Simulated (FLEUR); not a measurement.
A self-consistent single point of PbF₂ (Fm-3m, 3 atoms in the cell) with FLEUR.

Computed with PBE, all-electron FLAPW (FLEUR), scalar-relativistic valence with spin-orbit coupling in second variation in FLEUR.

```yaml
crystal:
  lattice:
    - [0.00000, 2.97000, 2.97000]
    - [2.97000, 0.00000, 2.97000]
    - [2.97000, 2.97000, 0.00000]
  atoms:
    - { symbol: Pb, position: [0.00000, 0.00000, 0.00000] }
    - { symbol: F, position: [0.25000, 0.25000, 0.25000] }
    - { symbol: F, position: [0.75000, 0.75000, 0.75000] }
```

Reference input (self-consistent single point, DFT, PBE, all-electron FLAPW (FLEUR), scalar-relativistic valence): Kmax = 4.5 1/bohr; GmaxXC = 22.5 1/bohr; xcFunctional = pbe; jspins = 1; l_soc = F; mode = hist; fermiSmearingEnergy = 0.00073499 Htr; mesh (inpgen div1-3) = 7 7 7; inpgen gamma flag = false; Gmax = 22.5 1/bohr; numbands = 0; maxIterBroyd = 40. This run's input differs from it in these lines:

```diff
@@ -16,2 +16,3 @@
 &kpt div1=7 div2=7 div3=7 /
+&soc 0.0 0.0 /
 &end /
@@ -29,5 +30,5 @@
       <magnetism jspins="1"/>
-      <soc l_soc="F" theta="0.0" phi="0.0" spav="F"/>
+      <soc l_soc="T" theta="0.0" phi="0.0" spav="F"/>
       <expertModes spex="0" secvar="F"/>
-      <geometryOptimization l_f="T" forcealpha="1.0" forcemix="BFGS" epsdisp="0.00001" epsforce="0.00001"/>
+      <geometryOptimization l_f="F" forcealpha="1.0" forcemix="BFGS" epsdisp="0.00001" epsforce="0.00001"/>
       <ldaU l_linMix="F" mixParam="0.05" spinf="1.0"/>
```

Output (repeated stretches shortened):

```
 Iteration:     1   Distance:      19.84936431 me/bohr^3
 Iteration:     2   Distance:      17.17221963 me/bohr^3
 Iteration:     3   Distance:       7.77140996 me/bohr^3
 Iteration:     4   Distance:       7.24665203 me/bohr^3
 Iteration:     5   Distance:       1.14443344 me/bohr^3
   [... 11 lines left out ...]
 Iteration:    17   Distance:       0.00008731 me/bohr^3
 Iteration:    18   Distance:       0.00009124 me/bohr^3
 Iteration:    19   Distance:       0.00014081 me/bohr^3
 Iteration:    20   Distance:       0.00000737 me/bohr^3
 Run finished successfully
 Stop message:
   all done

[file out, last iteration]
             iter=     20
[...]
          total density-effective poten   -3.7611071177E+04
          total charge density-energy d   -4.1110107715E+02
 Updated energy parameters for spin:           1
[...]
 fermi energy and band-weighting factors:
   [... 11 lines left out ...]

[...]
FERMIE:
          first approx. to ef    (T=0)  :   0.101550 htr   (energy of the highest occ. eigenvalue)
          number of occ. states  (T=0)  :       1768
          first approx. to seigv (T=0)  : -47.259151 htr
          sum of weights of occ. states :  34.000000
          sum of semicore charge        :   0.000000 e
FERHIS:  Fermi-Energy by histogram:
          bandgap                     :   0.158528 htr
   [... lines left out ...]
          charge neutrality (T=0)     :   0.000000    (zero if the highest occ. eigenvalue is "entirely" occupied)
   [... 1 line left out ...]
 ---->    free energy=                    -21128.1760432322 htr
   [... lines left out ...]
 TOTAL FORCE FOR ATOM TYPE=  2  X=  2.806   Y=  2.806   Z=  2.806
                       FX_TOT= 0.000000 FY_TOT= 0.000000 FZ_TOT= 0.000000
No new postions, force convergence required= 0.00001; max force distance= 0.00000
---->    distance of charge densities for spin  1                 it=   20:     0.000007 me/bohr**3
GENERALIZED ANDERSON MIXING: alpha=   0.05000 History-length=19
     ******* it= 20  is completed********
```

The run converged in 20 iterations. Against the reference run the gap on the mesh goes from 4.465 to 4.314 eV.

The starting cell has typed, rounded lattice constants, without a prior relaxation at this level. Values depend on the basis (sphere radii, cutoffs, local orbitals), which need not be converged.

These are the values that this program gave, and no reference: the basis lacks p1/2 orbitals, which heavy p elements need under spin-orbit coupling.

Cost on one core of a shared machine: roughly 2 min.
